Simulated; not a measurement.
## A computed series for hypothetical cubic perovskite RbZnBr3: element substitutions

The reference is RbZnBr$_{3}$ in the cubic perovskite structure (space group Pm-3m, No. 221; a = 5.2494 Å; a hypothetical phase, not in the database extracts checked).

Each row replaces one element on all its sites; cell and atoms are relaxed.

Level of theory: Kohn–Sham DFT with the r2SCAN functional, run with PAW and 500 eV plane waves, no spin-orbit coupling.

| variant | band gap | lattice parameter a |
|---|---|---|
| base | 0.78 eV | 5.249 Å |
| Rb → K | 0.81 eV | 5.219 Å |
| Rb → Li | 0.84 eV | 5.170 Å |
| Rb → Sr | zero | 5.279 Å |

The Γ-centred k-meshes differ: 6×6×6 for RbZnBr3, 7×7×7 for KZnBr3 and LiZnBr3, 9×9×9 for SrZnBr3. Odd meshes miss the zone-boundary points, where a band edge can lie, so the small gap differences between the Rb, K and Li compounds may come from the mesh and show no trend.

Stability against distortions was not tested. As relaxed here, KZnBr3, LiZnBr3 and SrZnBr3 are hypothetical phases, not in the database extracts checked. All final runs are without spin polarisation. An odd electron count without spin: SrZnBr3. Many cubic perovskites are stable only at high temperature; tilts and polar distortions were not tested.
